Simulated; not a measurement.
O2 on monolayer 1H MoS2, one in a 3x3 cell, energies for each (79.0 Å²). Energies are against O2(g), without zero-point or thermal terms; each row is named by its start.

Host crystal: monolayer 1H MoS2, with a band gap (PBE, scalar-relativistic without spin-orbit coupling).

Computed with PBE with D3(BJ) dispersion (plane waves to 420 eV, PAW).

Slab: 29 atoms; k 2x2x1, smearing 0.01 eV, dipole-corrected; 1 atoms held, the rest relaxed; each run with such symmetry as its start has; spin-polarised from one start with parallel moments (other orders not tried), no spin-orbit, no U.

A negative adsorption energy means that the adsorbate is more stable on the surface than in its reference. Starts that drift may end in the same place. Heights count from the host atoms within 0.3 Å of the top one.

```
starting site            E_ads (eV)  height (Å)  nearest host atom (Å)                     bonded to  change of the vacuum step (eV)  lateral drift (Å)  moment (μB)
-----------------------  ----------  ----------  ---------------------  ----------------------------  ------------------------------  -----------------  -----------
top S                         -0.10        3.41                 S 3.56  none within bonding distance                           -0.01                1.0          2.0
over Mo at depth 1.6 Å        -0.10        3.15                 S 3.58  none within bonding distance                           -0.01                0.2          2.0
hollow S-S-S                  -0.10        3.13                 S 3.58  none within bonding distance                           -0.02                0.1          2.0
bridge S-S (span 3.2 Å)       -0.10        3.15                 S 3.52  none within bonding distance                           -0.01                0.3          2.0
```
